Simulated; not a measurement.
Zinc-blende SrO (model structure), treated with PBE (plane waves, PAW).

Settings: plane-wave cutoff 500 eV, 12×12×12 k mesh, Fermi–Dirac smearing 0.05 eV, scalar-relativistic PAW data made under PBE.

Cell (relaxed at this level):

```
CELL_PARAMETERS angstrom
      0.00000     2.80705     2.80705
      2.80705     0.00000     2.80705
      2.80705     2.80705     0.00000
ATOMIC_POSITIONS crystal
  Sr 0.00000 0.00000 0.00000
  O  0.25000 0.25000 0.25000
```

Question: What does this level give for the band gap?

Answer: 
- band gap: 2.48 eV (on the SCF k mesh)

Note: the relaxation could raise the start's symmetry but not lower it, so the cell can be a saddle point.

Spin–orbit coupling is not included.

Cost on a shared machine: very roughly 17 core-seconds.

A model structure was made by putting elements into a prototype or built by hand; it is no filed structure, need not be a known phase, and can be a saddle point held by its symmetry.

The program is a code for electronic structure.
